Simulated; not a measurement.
## Energy of GePt (space group No. 191) less that of GePt (space group No. 62), by level of theory

No measured value is used here. The No. 191 cell is a hypothetical one, GePt set in the CoSn structure type; the No. 62 cell has the MnP structure type.

**Question.** Put these levels in order of the energy of GePt (space group No. 191) less that of GePt (space group No. 62) that they give for GePt, smallest first: PBE, PBE-D3(BJ), PBEsol.

**Answer.** PBE (347 meV/atom), PBEsol (378 meV/atom), PBE-D3(BJ) (410 meV/atom)

Density-functional levels without +SOC have no spin–orbit coupling. PBE-D3(BJ): a distance lies near a switch of the dispersion term, which can move the cell. Each level is taken at its own relaxed cell. The program's density-functional and Hartree–Fock values are scalar-relativistic unless marked +SOC, with PAW data made under PBE.
